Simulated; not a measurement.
# Thickness series in AlAs

The parent structure is AlAs in the zinc blende structure (space group F-43m, No. 216; a = 5.728 Å). Axes: x, y, z lie along the cube axes.

Free-standing slabs (2 atom(s) a layer) normal to [110] with 15 Å of vacuum; in-plane cell held at bulk.

Calculations: PBE (plane waves to 420 eV, PAW, scalar-relativistic without spin-orbit coupling).

Candidates:
(a) 1 layer
(b) 3 layers
(c) 2 layers

Before the change:

| Item | Result |
|---|---|
| Band gap | 1.50 eV |

### Question
Order them by band gap, highest first.

### Answer
(c) 2 layers (1.94 eV), (b) 3 layers (0.35 eV), (a) 1 layer (0.11 eV)

Gaps are read on the SCF mesh and a high-symmetry path. No phonon test of stability was made. The zero or small gap of AlAs can change with the level of theory.

The program is a code for electronic structure.
